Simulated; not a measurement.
A self-consistent single point of Ni3Fe (Pm-3m, 4 atoms in the cell) with the unnamed code

Method: PBE, PAW files (plane waves; the unnamed code).

The input file:

Unnamed-code input:
```yaml
# Ni3Fe
crystal:
  lattice:
    - [3.498170, 0.000000, 0.000000]
    - [0.000000, 3.498170, 0.000000]
    - [0.000000, 0.000000, 3.498170]
  atoms:
    - { symbol: Fe, position_ang: [0.000000, 0.000000, 0.000000], spin: 3.0 }
    - { symbol: Ni, position_ang: [0.000000, 1.749085, 1.749085], spin: 0.5 }
    - { symbol: Ni, position_ang: [1.749085, 0.000000, 1.749085], spin: 0.5 }
    - { symbol: Ni, position_ang: [1.749085, 1.749085, 0.000000], spin: 0.5 }
basis:
  ecutwfc: 30.9 Ry
kpoints:
  mp_grid: { grid: [9, 9, 9] }
hamiltonian:
  xc: pbe
  pseudopotentials: { paw: { folder: ./paw }, kind: paw }
magnetization:
  spin_polarized: true
scf:
  occupations: { method: gaussian, width: 0.0037 Ry }
output:
  forces: true
  eigenvalues: true
  stress: true
```

The program printed (abridged):

```
WARN dft: RAYON_NUM_THREADS=1 ignored (pool sized by the plan → 1); use --threads N
Pseudopotentials: kind: paw
Pseudopotential: Fe, paw, valence charge 16
Pseudopotential: Ni, paw, valence charge 18
Crystal: 4 atoms, lattice volume = 42.808 Å³
Basis set: ecut = 420.4159175005146 eV, 847 PW (Γ), exchange–correlation on 48×48×48 points (8 copies of the dense FFT grid, shifted against one another)
Bands: 45, of which v1, the nominal top of the filled ones, is band 35 counted from 1 (34 counted from 0)
Symmetry: 48 space group operations
Space group: Pm-3m (ITA 221), of the structure as read, at distance tolerance 3.5e-5 Å
Magnetic group: BNS 221.92 (UNI 1594), of the structure as read, at distance tolerance 3.5e-5 Å
k-points: 35 of 729
Initial density: superposition of atomic densities (chi_scale 0.1, normalization cell)
Starting moments: Σ|m| = 4.5 μB on 4 of 4 sites
Initial wavefunctions: pseudopotential atomic-orbital guess
Eigensolver: davidson
Functional: x = pbe(κ = 0.804, μ = 0.2195149727645171), c = pbe(β = 0.06672455060314922)
SCF iter   1: F=—  HF=-21997.904772 eV  |F-HF|=—  |Δ(HF+E_count)|=         —  Δρ=1.15e-1 (↑3.30e-2 ↓1.15e-1)  dr2=3.06e0  dr2_m=1.69e0  M=5.352 μB ∫|m|=5.558 μB  β_m=0.30  ethr=3.10e-3  ⟨swp⟩=5.7  Hψ=10461  notcnv=0  defer=18
Mixer restart at iter 1: flushing history
all-band conjugate gradients solve this SCF's bands
preconditioner: auto → Kerker (q_TF=auto, 2.961 Å⁻¹)
spin=Collinear: Kerker preconditioning applied to the charge; magnetization (m = ρ↑ − ρ↓) channel mixes plain (no charge-response kernel on spin).
SCF iter   2: F=—  HF=-21997.307224 eV  |F-HF|=—  |Δ(HF+E_count)|=   5.98e-1  Δρ=5.03e-2 (↑4.03e-2 ↓5.03e-2)  dr2=3.62e-1  dr2_m=7.27e-1  M=5.276 μB ∫|m|=5.538 μB  β_m=0.42  ethr=3.10e-3  ⟨swp⟩=2.4  Hψ=4732  notcnv=0  defer=247
SCF iter   3: F=—  HF=-21998.942205 eV  |F-HF|=—  |Δ(HF+E_count)|=    1.63e0  Δρ=1.75e-2 (↑1.75e-2 ↓1.49e-2)  dr2=3.51e-2  dr2_m=9.37e-2  M=5.070 μB ∫|m|=5.434 μB  β_m=0.51  ethr=5.17e-4  ⟨swp⟩=3.1  Hψ=5375  notcnv=0  defer=249
SCF iter   4: F=—  HF=-21999.757000 eV  |F-HF|=—  |Δ(HF+E_count)|=   8.15e-1  Δρ=1.75e-2 (↑1.14e-2 ↓1.75e-2)  dr2=2.47e-1  dr2_m=8.01e-3  M=4.888 μB ∫|m|=5.310 μB  β_m=0.51  ethr=5.01e-5  ⟨swp⟩=2.8  Hψ=6084  notcnv=0  defer=249
SCF iter   5: F=—  HF=-21999.866535 eV  |F-HF|=—  |Δ(HF+E_count)|=   1.10e-1  Δρ=9.99e-3 (↑7.58e-3 ↓9.99e-3)  dr2=8.94e-2  dr2_m=3.06e-3  M=4.840 μB ∫|m|=5.278 μB  β_m=0.73  ethr=5.01e-5  ⟨swp⟩=2.2  Hψ=4960  notcnv=0  defer=249
SCF iter   6: F=—  HF=-21999.965684 eV  |F-HF|=—  |Δ(HF+E_count)|=   9.91e-2  Δρ=3.15e-3 (↑2.37e-3 ↓3.15e-3)  dr2=3.99e-3  dr2_m=1.60e-3  M=4.694 μB ∫|m|=5.166 μB  β_m=0.86  ethr=5.01e-5  ⟨swp⟩=2.5  Hψ=5343  notcnv=0  defer=249
SCF iter   7: F=—  HF=-21999.966859 eV  |F-HF|=—  |Δ(HF+E_count)|=   1.17e-3  Δρ=3.08e-3 (↑1.42e-3 ↓3.08e-3)  dr2=5.28e-3  dr2_m=4.07e-4  M=4.679 μB ∫|m|=5.154 μB  β_m=0.93  ethr=5.70e-6  ⟨swp⟩=2.4  Hψ=5953  notcnv=0  defer=248
SCF iter   8: F=—  HF=-21999.970039 eV  |F-HF|=—  |Δ(HF+E_count)|=   3.18e-3  Δρ=1.74e-3 (↑7.29e-4 ↓1.74e-3)  dr2=1.46e-3  dr2_m=1.33e-4  M=4.648 μB ∫|m|=5.129 μB  β_m=0.97  ethr=5.70e-6  ⟨swp⟩=2.0  Hψ=4606  notcnv=0  defer=248
SCF iter   9: F=—  HF=-21999.970288 eV  |F-HF|=—  |Δ(HF+E_count)|=   2.49e-4  Δρ=7.56e-4 (↑9.87e-5 ↓7.56e-4)  dr2=2.06e-4  dr2_m=5.30e-5  M=4.639 μB ∫|m|=5.122 μB  β_m=0.98  ethr=2.09e-6  ⟨swp⟩=2.1  Hψ=3903  notcnv=0  defer=248
SCF iter  10: F=—  HF=-21999.970306 eV  |F-HF|=—  |Δ(HF+E_count)|=   1.80e-5  Δρ=1.42e-4 (↑1.25e-4 ↓1.42e-4)  dr2=2.24e-5  dr2_m=3.33e-7  M=4.639 μB ∫|m|=5.121 μB  β_m=0.82  ethr=2.94e-7  ⟨swp⟩=2.0  Hψ=4217  notcnv=0  defer=248
SCF iter  11: F=—  HF=-21999.970298 eV  |F-HF|=—  |Δ(HF+E_count)|=   7.84e-6  Δρ=1.06e-4 (↑6.41e-5 ↓1.06e-4)  dr2=6.63e-6  dr2_m=1.98e-7  M=4.638 μB ∫|m|=5.121 μB  β_m=0.82  ethr=3.21e-8  ⟨swp⟩=2.0  Hψ=5148  notcnv=0  defer=248
SCF iter  12: F=—  HF=-21999.970297 eV  |F-HF|=—  |Δ(HF+E_count)|=   1.19e-6  Δρ=5.43e-5 (↑1.08e-5 ↓5.43e-5)  dr2=8.53e-7  dr2_m=3.12e-7  M=4.638 μB ∫|m|=5.120 μB  β_m=0.91  ethr=9.47e-9  ⟨swp⟩=2.0  Hψ=4501  notcnv=0  defer=248
SCF iter  13: F=—  HF=-21999.970297 eV  |F-HF|=—  |Δ(HF+E_count)|=   2.62e-7  Δρ=1.06e-5 (↑3.17e-6 ↓1.06e-5)  dr2=3.11e-8  dr2_m=1.14e-8  M=4.638 μB ∫|m|=5.121 μB  β_m=0.96  ethr=1.22e-9  ⟨swp⟩=2.0  Hψ=4205  notcnv=0  defer=248
SCF iter  14: F=-21999.970297 eV  HF=-21999.970297 eV  |F-HF|=6.88e-8  |Δ(HF+E_count)|=   2.32e-8  Δρ=1.33e-5 (↑1.69e-6 ↓1.33e-5)  dr2=8.07e-8  dr2_m=1.46e-8  M=4.638 μB ∫|m|=5.121 μB  ethr=4.45e-11  ⟨swp⟩=7.4  Hψ=13186  notcnv=0
SCF 1 converged in 14 iterations: F = -21999.970297 eV  dr2 = 8.07e-8
SCF converged after 14 iterations
Magnetization: 4.6384 μB (37.3192 up, 32.6808 down)
Absolute magnetization: 5.1269 μB (∫|ρ↑−ρ↓|, with the PAW one-centre terms)
Spin contamination: 0.1033 ħ² per cell (⟨S²⟩ above its minimum at these occupations)
Per-site moments (μB) at R_I (Å): [(2.847153292331366, 1.0203516381066295), (0.6463769861299691, 1.0203516381066295), (0.6463769861299696, 1.0203516381066295), (0.6463769861299682, 1.0203516381066295)]
Free energy (F): -21999.970297 eV
Harris-Foulkes:  -21999.970297 eV  (|F-HF|=6.88e-8)
Internal energy: -21999.964802 eV  (E = F + TS)
E sigma→0 (E₀):  -21999.967549 eV
Entropy (-TS):   -0.005495 eV (-1.374 meV/atom)
Fermi energy:    18.996787 eV
--- Per-component energies (eV) ---
  E_band       = -1037.824553
  E_kinetic    = 1350.608338
  E_local      = -10199.178058  (includes V_loc(G=0)·N_el)
  E_nonlocal   = -63.997797
  E_hartree    = 5287.056834
  E_xc         = -450.669727
  E_vxc        = -580.946552  (∫ρ·V_xc dr)
  E_paw        = -6350.251994  (= ΣΔE_a)
  E_vpaw       = -2118.448125  (= ΣTr[D̂ρ^β])
  E_aug_tail   = 0.001729  (compensation charges beyond the density's cutoff)
  E_ewald      = -11573.534127
  E_smearing   = -0.005495  (= −TS)
  E_closure    = 0.000000  (closes the sum)
  Σ components = -21999.970297   (vs F -21999.970297, Δ=0.00e0)
--- Forces (eV/Å), atoms counted from 1 ---
  atom   1  Fe     0.00000000     0.00000000     0.00000000
   [... zero for the other atoms too ...]
  max |Σ_I F_I| component: 5.91e-28 eV/Å
--- Stress (GPa, compression-positive) ---
        8.205890       0.000000       0.000000
        0.000000       8.205890       0.000000
        0.000000       0.000000       8.205890
  P = ⅓ Tr σ = 8.2059 GPa (82.059 kbar)
  The stress holds the Pulay correction. Without it, at fixed plane waves, as pw.x and ABINIT print it: P = 8.0470 GPa
--- Band table (eV; the first three rows and the last of 70) ---
  k-point 0 ↑: bands = ["-84.8361", "-84.7994", "-84.7994", "-70.1665", "-45.2810", "-45.2810", "-45.2810", "-45.2026", "-45.2026", "-45.2026", "-45.1145", "-45.1145", "-45.1145", "-36.2014", "-36.2014", "-36.2014", "9.5342", "13.4291", "13.4291", [...]
  k-point 1 ↑: bands = ["-84.8351", "-84.8004", "-84.7994", "-70.1665", "-45.2784", "-45.2784", "-45.2768", "-45.2034", "-45.2034", "-45.2028", "-45.1191", "-45.1164", "-45.1164", "-36.2023", "-36.2016", "-36.2016", "9.6990", "13.4820", "13.5095", [...]
  k-point 2 ↑: bands = ["-84.8323", "-84.8031", "-84.7994", "-70.1664", "-45.2709", "-45.2709", "-45.2647", "-45.2057", "-45.2057", "-45.2033", "-45.1320", "-45.1215", "-45.1215", "-36.2044", "-36.2019", "-36.2019", "10.1836", "13.5726", "13.7278", [...]
  k-point 34 ↓: bands = ["-83.9639", "-83.9627", "-83.9627", "-66.8560", "-44.4917", "-44.4560", "-44.4557", "-44.4557", "-44.3203", "-44.3203", "-44.3195", "-44.2908", "-44.2908", "-32.9743", "-32.9740", "-32.9740", "14.1761", "14.3209", "14.3209", [...]
```

The run converged in 14 iterations.

The starting cell has typed, rounded lattice constants, without a prior relaxation at this level. Its lattice was rescaled by a random factor within 2.5 % of one. The magnetic order is the one reached from the typed start; others were not searched systematically. With a pressure of about 8 GPa the cell is away from its equilibrium volume at this level. The unnamed code's pressure includes its estimate of the finite-basis (Pulay) stress.
